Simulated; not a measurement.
Data:

```
CELL_PARAMETERS angstrom
      5.72037     0.00000     0.00000
      2.86019     4.95399     0.00000
      2.86019    -1.65133     2.42609
ATOMIC_POSITIONS crystal
  K  0.00000 0.00000 0.00000
  Zn 0.00000 0.50000 0.50000
  F  0.50000 0.00000 0.00000
  F  0.00000 0.50000 0.00000
  F  0.50000 0.50000 0.00000
```

No spin polarisation.

Calculations: PBE (plane waves to 420 eV, PAW, no spin-orbit coupling). Settings: 8×8×8 k-points, 0.05 eV Fermi–Dirac smearing.

Problem. What is the computed band gap?

Solution. 3.77 eV.

Problem. Estimate the gap character.

Solution. Indirect, T → Γ.

Problem. Estimate the electron mass.

Solution. 0.44 mₑ (at Γ).

Problem. What pressure (mean of the normal stresses, compression positive) does the calculation give?

Solution. 1.67 GPa.

The cells carry an imposed strain or load. Masses are band curvatures over ±0.01 Å⁻¹ around the edge. Stability against distortions was not tested. The cell was made from KZnF₃ in the cubic perovskite structure (space group Pm-3m, No. 221) by this change: biaxial strain −2.00 %, plane normal [111], relaxed out of plane. Many cubic perovskites are stable only at high temperature; tilts and polar distortions were not tested.

The program is an electronic-structure code.
